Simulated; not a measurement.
Start of a relaxation of Mg-slab on WS2 (a run towards one local minimum of the spacing) (WS2 trigonal-prismatic (1H); facing atoms over hollows or bridges; layers strained to one cell):

```
CELL_PARAMETERS angstrom
      3.15936     0.00000     0.00000
     -1.57968     2.73608     0.00000
      0.00000     0.00000    31.72000
ATOMIC_POSITIONS crystal
  S  0.66667 0.33333 0.28373
  W  0.33333 0.66667 0.33323
  S  0.66667 0.33333 0.38272
  Mg 0.33333 0.66667 0.47415
  Mg 0.66667 0.33333 0.55485
  Mg 0.33333 0.66667 0.63556
  Mg 0.66667 0.33333 0.71627
```

The numbers are results of PBE+D3(BJ) (plane waves to 420 eV, PAW), not measurements. Spin–orbit coupling is left out. Its k-point mesh 15×15×1, Fermi–Dirac width 0.05 eV. A dipole correction is on.

Held fixed: the whole cell; x and y of atoms 6, 7 are held; free forces relaxed under 0.012 eV/Å.

Q: What does it relax into, and how much energy is released?

A: The energy falls by 0.010 eV, and the end has space group P3m1, which the start had and the run cannot lower; the largest move of an atom within the cell is 0.093 Å (S3).

```
CELL_PARAMETERS angstrom
      3.15936     0.00000     0.00000
     -1.57968     2.73608     0.00000
      0.00000     0.00000    31.72000
ATOMIC_POSITIONS crystal
  S  0.66667 0.33333 0.28561
  W  0.33333 0.66667 0.33531
  S  0.66667 0.33333 0.38567
  Mg 0.33333 0.66667 0.47150
  Mg 0.66667 0.33333 0.55286
  Mg 0.33333 0.66667 0.63368
  Mg 0.66667 0.33333 0.71589
```
